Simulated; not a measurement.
```cif
data_N4Y4
_chemical_formula_sum 'Y4 N4'
_space_group_name_H-M_alt 'Fm-3m'
_space_group_IT_number 225
_space_group_name_Hall '-F 4 2 3'
_cell_length_a 4.89575
_cell_length_b 4.89575
_cell_length_c 4.89575
_cell_angle_alpha 90.000
_cell_angle_beta 90.000
_cell_angle_gamma 90.000
loop_
_atom_site_label
_atom_site_type_symbol
_atom_site_symmetry_multiplicity
_atom_site_Wyckoff_symbol
_atom_site_fract_x
_atom_site_fract_y
_atom_site_fract_z
_atom_site_occupancy
Y1 Y 4 a 0.00000 0.00000 0.00000 1
N1 N 4 b 0.50000 0.50000 0.50000 1
```
(The calculation used a cell of 2 atoms; values per cell refer to that cell.)

Levels: band masses from r2SCAN with spin-orbit coupling, rigid bands; dielectric response from r2SCAN run with an electronic-structure code.

**Question.** Estimate the Fröhlich constants and the polar-limited mobilities at 300 K.

**Answer.** electrons: mass 0.23 mₑ, α = 0.61, about 800 cm²/(V·s) by the iterated Boltzmann equation for weak coupling; holes: mass 0.59 mₑ, α = 0.99, about 190 cm²/(V·s) by the iterated Boltzmann equation for weak coupling (ε∞ 9.6, static ε 77, LO 68 meV).

Model: isotropic Fröhlich coupling of one parabolic band to one effective longitudinal optical (LO) phonon, from the dielectric constants and phonon modes at the zone centre, chosen so that α equals the sum over the polar modes. Acoustic, nonpolar, intervalley and impurity scattering are left out, and they lower the mobility further; with several valleys or bands the averaged mass is a rough stand-in. Semilocal functionals tend to overestimate ε∞, which makes α low and the mobility high.
